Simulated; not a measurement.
A 32-atom cell of Nb on the Cu site in fcc Cu, charge 0, off equilibrium (a step of a relaxation). Computed with PBE, PAW (plane waves to 420 eV). 6×6×6 shifted k-points, no spin polarisation. The relaxation began from host sites. No random moves were made, so the site's symmetry is held.

```
32
Lattice="7.260 0.000 0.000 0.000 7.260 0.000 0.000 0.000 7.260" Properties=species:S:1:pos:R:3 pbc="T T T"
Nb     0.000     0.000     0.000
Cu     0.000     1.815     1.815
Cu     1.815     0.000     1.815
Cu     1.815     1.815     0.000
Cu     0.000     0.000     3.630
Cu     0.000     1.815     5.445
Cu     1.815     0.000     5.445
Cu     1.815     1.815     3.630
Cu     0.000     3.630     0.000
Cu     0.000     5.445     1.815
Cu     1.815     3.630     1.815
Cu     1.815     5.445     0.000
Cu     0.000     3.630     3.630
Cu     0.000     5.445     5.445
Cu     1.815     3.630     5.445
Cu     1.815     5.445     3.630
Cu     3.630     0.000     0.000
Cu     3.630     1.815     1.815
Cu     5.445     0.000     1.815
Cu     5.445     1.815     0.000
Cu     3.630     0.000     3.630
Cu     3.630     1.815     5.445
Cu     5.445     0.000     5.445
Cu     5.445     1.815     3.630
Cu     3.630     3.630     0.000
Cu     3.630     5.445     1.815
Cu     5.445     3.630     1.815
Cu     5.445     5.445     0.000
Cu     3.630     3.630     3.630
Cu     3.630     5.445     5.445
Cu     5.445     3.630     5.445
Cu     5.445     5.445     3.630
```

### Question
Which atoms (counted from 1) feel the largest forces, and how much energy is released by the end of this relaxation?

### Answer

```csv
atom,Fx,Fy,Fz,size (eV/Å)
Cu2,0.00,0.37,0.37,0.52
Cu3,0.37,0.00,0.37,0.52
Cu4,0.37,0.37,0.00,0.52
Cu6,0.00,0.37,-0.37,0.52
Cu7,0.37,0.00,-0.37,0.52
Cu14,0.00,-0.37,-0.37,0.52
Cu12,0.37,-0.37,0.00,0.52
Cu10,0.00,-0.37,0.37,0.52
Cu28,-0.37,-0.37,0.00,0.52
Cu23,-0.37,0.00,-0.37,0.52
Cu19,-0.37,0.00,0.37,0.52
Cu20,-0.37,0.37,0.00,0.52
```
Relaxation lowers the energy by 0.15 eV.
